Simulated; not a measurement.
Antifluorite Li2Te, treated with B3LYP (VWN-RPA form) (plane waves, PAW).

Run with plane-wave cutoff 460 eV, 8×8×8 k mesh, Fermi–Dirac smearing 0.01 eV, scalar-relativistic PAW data made under PBE.

The cell has the measured lattice: a = 6.5168 Å, b = 6.5168 Å, c = 6.5168 Å, α = 90.00°, β = 90.00°, γ = 90.00°.

Predict the band gap and smallest direct gap on the k points sampled.


* **band gap**: 3.83 eV (on the SCF k mesh)
* **smallest direct gap on the k points sampled**: 4.54 eV

Note: cell and atoms aren't relaxed at this level (pressure 0.5 GPa).

Spin–orbit coupling is not included; with these elements it can move the gap by several tenths of an eV or more.

Computed values are for the static lattice.
